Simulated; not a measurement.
Start from Nb in the bcc (W type) structure (space group Im-3m, No. 229; a = 3.3115 Å; relaxed with 0.1 eV smearing). Axes: x, y, z lie along the cube axes.

The values are results of Kohn–Sham DFT with the PBE functional, run with PAW and 420 eV plane waves, spin-orbit coupling left out, not measurements.

Before the change:

```
Property            Value
---------------  --------
Volume per atom  18.16 Å³
```

Modification: biaxial strain −3.00 %, plane normal [001], relaxed out of plane (Cartesian); in-plane vectors clamped, the third vector and the atoms free.

Question: What happens to the in-plane stress?

Answer: The mean in-plane stress (compression positive) comes out as +8.1 GPa.

Question: What happens to the volume per atom?

Answer: The volume per atom drops by 0.512 Å³ (18.16 Å³ → 17.64 Å³).

Stability against distortions was not tested. All final runs are without spin polarisation.
